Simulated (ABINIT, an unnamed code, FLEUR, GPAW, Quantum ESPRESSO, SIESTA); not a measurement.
## Mo2N (I4_1/amd, 6 atoms in the cell) computed with different codes at matched settings

Self-consistent single point, at a second geometry (lattice scaled by 0.98). First geometry:

```xyz
6
Lattice="-2.1486 2.1486 4.0140 2.1486 -2.1486 4.0140 2.1486 2.1486 -4.0140" Properties=species:S:1:pos:R:3 pbc="T T T"
Mo     0.0000     2.1486     3.9094
Mo     0.0000     0.0000     1.9023
Mo     0.0000     0.0000     6.1258
Mo     0.0000     2.1486     0.1047
N      2.1486     0.0000     2.0070
N      0.0000     0.0000     4.0140
```

Shared settings, as the unnamed code writes them: kpoints.mp_grid.grid = 7 7 7; scf.occupations.method = fermi_dirac; scf.occupations.width = 0.0073 Ry. Potentials and cutoffs stand in the table.

| code | model | ΔF from the first geometry (meV/atom) | pressure (GPa) | largest force (eV/Å) | cutoff |
|---|---|---|---|---|---|
| FLEUR | LDA (Vosko-Wilk-Nusair), all-electron FLAPW (FLEUR), scalar-relativistic valence | -53.1 | – | 0.172 | Kmax 4.6 1/bohr |
| GPAW | LDA (Perdew-Wang 92), GPAW PAW datasets LDA (gpaw-data 1.0.1) | -61.8 | – | 0.239 | 900 eV |
| SIESTA | LDA PW92, numerical atomic orbitals TZP, PseudoDojo LDA standard norm-conserving potentials (rewritten from UPF to PSML) | -40.7 | 0.86 | 0.085 | grid 300 Ry |
| Quantum ESPRESSO | LDA (PZ), GBRV 1.5 ultrasoft (LDA) pseudopotentials | -53.5 | -2.48 | 0.145 | 40 Ry |
| unnamed code | LDA (PW92), PAW files made with PBE | -53.5 | -2.42 | 0.150 | 30.9 Ry |
| ABINIT | LDA (PW92), norm-conserving pseudopotentials (PseudoDojo nc-sr-04 LDA standard) | -50.9 | -1.60 | 0.118 | 42 Ha |

A dash marks a value that a program does not give, or that is left out as unsure.

On the unnamed code's run: spin polarisation is off.

The spread over the programs that give each value: ΔF from the first geometry within 21.1 meV/atom; pressure within 3.34 GPa; largest force within 0.154 eV/Å.

SIESTA uses small atom-centred bases, whose incompleteness enters pressures, forces and empty levels differently from a plane-wave cutoff. FLEUR treats all electrons, but the usual bases taken here (sphere radii, linearisation, local orbitals, empty states) were not tested for convergence, so the values are no reference for the others. The unnamed code's pressure is given at a fixed set of plane waves, as the other plane-wave codes print theirs; with its correction for the finite basis it is -2.22 GPa (the shift of 0.20 GPa shows how far the cutoff is from converged). The pressure of GPAW is left out: its cutoff lies under the one at which its stress was checked. The same LDA comes in different parametrisations, which differ slightly. In the pressure, SIESTA (by 3.28) lies more than 1 GPa from the median of the plane-wave programs. In the force vectors, GPAW (by 0.091) and SIESTA (by 0.233) lie more than 0.08 eV/Å from the median of the plane-wave programs.

The starting cell comes from a database of computed structures (which also holds hypothetical and non-ambient phases and stackings), without a prior relaxation at this level. Its lattice was rescaled by a random factor within 2.5 % of one. For this run, on top of that: lattice scaled by 0.98.

Keys are those of the unnamed code.
